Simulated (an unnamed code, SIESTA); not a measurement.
A SIESTA input for a relaxation of cell and atoms of LaMnAlNi3 (P-6m2, 6 atoms in the cell) (DFT, GGA PBEsol, numerical atomic orbitals DZP, PseudoDojo PBEsol standard norm-conserving potentials (rewritten from UPF to PSML)):

```
# files in the folder: La.psml Mn.psml Al.psml Ni.psml (PseudoDojo PBEsol standard)
SystemName  LaMnAlNi3
SystemLabel siesta

NumberOfAtoms                6
NumberOfSpecies              4
%block ChemicalSpeciesLabel
  1 57 La
  2 25 Mn
  3 13 Al
  4 28 Ni
%endblock ChemicalSpeciesLabel
LatticeConstant              1.0 Ang
%block LatticeVectors
     5.235430000    0.000000000    0.000000000
    -2.617715000    4.534015000    0.000000000
     0.000000000    0.000000000    3.927150000
%endblock LatticeVectors
AtomicCoordinatesFormat      ScaledCartesian
%block AtomicCoordinatesAndAtomicSpecies
     0.000000000    0.000000000    0.000000000  1
     2.617717618    1.511336822    0.000000000  2
    -0.000002618    3.022678178    0.000000000  3
     2.617715000    0.004624695    1.963575000  4
     1.312862604    2.264695152    1.963575000  4
     3.922567396    2.264695152    1.963575000  4
%endblock AtomicCoordinatesAndAtomicSpecies

XC.functional                GGA
XC.authors                   PBEsol
PAO.BasisSize                DZP
PAO.EnergyShift              0.01 Ry
MeshCutoff                   300 Ry
%block kgrid.MonkhorstPack
    5   0   0  0.0
    0   5   0  0.0
    0   0   5  0.0
%endblock kgrid.MonkhorstPack
OccupationFunction           FD
ElectronicTemperature        1160.45 K
Spin                         polarized
%block DM.InitSpin
  1 +0.00
  2 +4.00
  3 +0.00
  4 +0.00
  5 +0.00
  6 +0.00
%endblock DM.InitSpin

MaxSCFIterations             150
SCF.Mixer.Method             Pulay
SCF.Mixer.Weight             0.1
SCF.Mixer.History            8
SCF.DM.Tolerance             1.0E-05
Diag.ParallelOverK           true
MD.TypeOfRun                 Broyden
MD.Steps                     40
MD.MaxForceTol               0.02 eV/Ang
MD.VariableCell              true
MD.MaxStressTol              0.05 GPa
WriteForces                  true
Charge.Mulliken              end
```

Task: Give the unnamed-code input for the same structure, mesh, smearing and functional.

Result: This is the input that was run; spellings and numerical settings could be chosen otherwise.

Unnamed-code input:
```yaml
# LaMnAlNi3
crystal:
  lattice:
    - [5.23543000, 0.00000000, 0.00000000]
    - [-2.61771500, 4.53401500, 0.00000000]
    - [0.00000000, 0.00000000, 3.92715000]
  atoms:
    - { symbol: La, position_ang: [0.00000000, 0.00000000, 0.00000000] }
    - { symbol: Mn, position_ang: [2.61771762, 1.51133682, 0.00000000], spin: 4.0 }
    - { symbol: Al, position_ang: [-0.00000262, 3.02267818, 0.00000000] }
    - { symbol: Ni, position_ang: [2.61771500, 0.00462470, 1.96357500] }
    - { symbol: Ni, position_ang: [1.31286260, 2.26469515, 1.96357500] }
    - { symbol: Ni, position_ang: [3.92256740, 2.26469515, 1.96357500] }
kpoints:
  mp_grid:
    grid: [5, 5, 5]
hamiltonian:
  xc: pbesol
  pseudopotentials:
    paw: { folder: ./paw }
    kind: paw
magnetization:
  spin_polarized: true
scf:
  occupations:
    method: fermi_dirac
    width: 0.1 eV
relax:
  cell: {}
output:
  forces: true
  eigenvalues: true
  stress: true
```

Basis, cutoffs, solver keys and any potentials are the target program's own. This input uses DFT, PBEsol, plane waves, PAW files made with PBE.

The starting cell comes from a database of computed structures (which also holds hypothetical and non-ambient phases and stackings), without a prior relaxation at this level.
